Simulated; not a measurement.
```
CELL_PARAMETERS angstrom
      2.26452     0.00000     0.00000
     -1.13226     1.96113     0.00000
      0.00000     0.00000    19.70161
ATOMIC_POSITIONS crystal
  Be 0.00000 0.00000 0.00193
  Be 0.33333 0.66667 0.09325
  Be 0.00000 0.00000 0.18330
  Be 0.33333 0.66667 0.27359
  Be 0.00000 0.00000 0.36394
  Be 0.33333 0.66667 0.45425
  Be 0.00000 0.00000 0.54459
  Be 0.33333 0.66667 0.63488
  Be 0.00000 0.00000 0.72494
  Be 0.33333 0.66667 0.81625
  Be 0.66667 0.33333 0.90909
```

Calculation: PBE (plane waves to 420 eV, PAW). Spin–orbit coupling is left out. Its k-point mesh 27×27×4, Fermi–Dirac width 0.1 eV.

### Question
This stack holds a planar fault. Which, and at what energy?

### Answer
1 × E fault in 2H of Be, layers chhhhhhhhcc; about 795 mJ/m² each.
